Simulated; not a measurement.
# How far PBE and r2SCAN part for Zr, uniaxial strain ε_yy = +4.80 %

Take Zr in the hcp (Mg type) structure (space group P6_3/mmc, No. 194; a = 3.230 Å, c = 5.179 Å; relaxed with 0.1 eV smearing) as the base. Axes: x lies along a and z along c of the hexagonal cell.

(Cell as relaxed with PBE.)

Levels (PAW): PBE (420 eV, no spin-orbit coupling); r2SCAN (500 eV, without spin-orbit coupling).

Each level relaxes its own structure.

```json
[
 {"base": "volume per atom", "PBE": "23.40 Å³", "r2SCAN": "23.51 Å³"},
 {"base": "lattice parameter a", "PBE": "3.230 Å", "r2SCAN": "3.244 Å"},
 {"base": "band gap", "PBE": "zero", "r2SCAN": "zero"}
]
```

Perturbation: uniaxial strain ε_yy = +4.80 %, all other strain components held at zero, atoms relaxed at fixed cell.

```json
[
 {"quantity": "energy relative to the base (free energy F)", "PBE": "+21 meV/atom", "r2SCAN": "…"},
 {"quantity": "pressure (mean of the normal stresses, compression positive)", "PBE": "-4.0 GPa", "r2SCAN": "…"},
 {"quantity": "largest internal atomic displacement", "PBE": "0.046 Å", "r2SCAN": "…"},
 {"quantity": "shortest interatomic distance", "PBE": "3.189 Å", "r2SCAN": "…"}
]
```

**Question.** Given the PBE results, estimate those of r2SCAN.

**Answer.** 
- energy relative to the base (free energy F), r2SCAN: +23 meV/atom
- pressure (mean of the normal stresses, compression positive), r2SCAN: -4.1 GPa
- largest internal atomic displacement, r2SCAN: 0.044 Å
- shortest interatomic distance, r2SCAN: 3.188 Å

PBE's energy relative to the base lies 1.6 meV/atom below r2SCAN's. Neither level is exact; r2SCAN is the comparison here, not a measurement.

No phonon test of stability was made. All final runs are without spin polarisation.
